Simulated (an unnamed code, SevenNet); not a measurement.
**Lattice parameter c of ScCl3 (R-3, No. 148) at several levels of theory**

No measured value is used here.

```
level (code)              value (Å)
------------------------  ---------
SevenNet-l3i5 (SevenNet)     19.612
LDA (unnamed code)                 17.025
PBE (unnamed code)                 20.348
PBEsol (unnamed code)              18.892
PBE-D3(BJ) (unnamed code)               ?
PBE-D4 (unnamed code)              17.769
r²SCAN (unnamed code)                   ?
r²SCAN-D4 (unnamed code)                ?
r²SCAN+rVV10 (unnamed code)        17.581
```

Task: Fill in the missing entries.

Result: 
- PBE-D3(BJ) (unnamed code), value (Å): 17.717
- r²SCAN (unnamed code), value (Å): 18.301
- r²SCAN-D4 (unnamed code), value (Å): 17.800

The unnamed code's density-functional and Hartree–Fock values are scalar-relativistic unless marked +SOC, with PAW data made under PBE.

Machine-learned potentials (SevenNet-l3i5) are trained on DFT data, which may include these solids.
